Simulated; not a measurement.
Starting structure for CO on the (101) surface of alpha cristobalite (a metastable polymorph) (every outer O closed by H; a constructed slab, bottom: O), one in a cell of 44 Å², started at the site 'top H'.

Host crystal: alpha cristobalite, with a band gap (PBE, scalar-relativistic without spin-orbit coupling).

```
CELL_PARAMETERS angstrom
      5.08305     0.00000     0.00000
      0.00000     8.73100     0.00000
      0.00000     0.00000    29.00000
ATOMIC_POSITIONS crystal
  O  0.84025 0.17078 0.36023
  O  0.19192 0.45773 0.36063
  Si 0.79745 0.09103 0.41061
  O  0.82663 0.90518 0.40492
  Si 0.27273 0.53864 0.41033
  O  0.50006 0.12098 0.42955
  O  0.52545 0.65126 0.40328
  O  0.02191 0.63473 0.42838
  O  0.00162 0.16350 0.44839
  Si 0.76255 0.74240 0.42992
  O  0.33595 0.40523 0.44813
  Si 0.29806 0.22320 0.45987
  O  0.68036 0.77351 0.48314
  O  0.35596 0.19884 0.51441
  Si 0.65478 0.74905 0.53825
  O  0.70621 0.56997 0.55053
  Si 0.26806 0.23115 0.56754
  O  0.35844 0.79899 0.55291
  O  0.49942 0.32480 0.59415
  O  0.99806 0.32959 0.56842
  O  0.85764 0.86310 0.56523
  Si 0.75811 0.43390 0.58847
  O  0.22328 0.06563 0.59307
  Si 0.15055 0.88533 0.58660
  O  0.81795 0.50655 0.63921
  O  0.13653 0.79888 0.63730
  H  0.95283 0.26135 0.35900
  H  0.33628 0.43826 0.33958
  H  0.93729 0.59422 0.64082
  H  0.28809 0.80791 0.65738
  C  0.28809 0.80790 0.73600
  O  0.28809 0.80790 0.77565
```

Method: PBE with D3(BJ) dispersion (plane waves to 420 eV, PAW).

Model: 32-atom slab, 9.2 Å thick at the start with caps and adatoms under the adsorbate (thin: gaps and levels are the slab's own), 4x3x1 mesh, Fermi-Dirac 0.01 eV, dipole correction, 15 atoms held, the rest relaxed; no symmetry held; no spin, no spin-orbit, no U. Held atoms (counted from 1): 1, 2, 3, 4, 5, 6, 7, 8, 9, 10, 11, 12, 13, 27, 28.

Task: Which atoms move most when this structure relaxes, how far, and what energy is gained?

Result: the energy falls by 0.19 eV. At the end no host atom lies within bonding distance. In D3-corrected PBE it is, or lies within 0.03 eV of, the lowest of the starts that converged. Moves over a fifth of the largest (Å, atoms counted from 1):

```csv
atom,Δx,Δy,Δz
O32,2.37,-0.43,-1.36
C31,1.59,-0.29,-1.01
```

Path of the relaxation:

```csv
step,E − E_final (eV),largest force component (eV/Å)
1,0.187,1.866
6,0.125,0.199
9,0.110,1.195
13,0.065,0.427
16,0.031,0.524
20,0.001,0.078
25,0.000,0.058
29,0.000,0.020
```
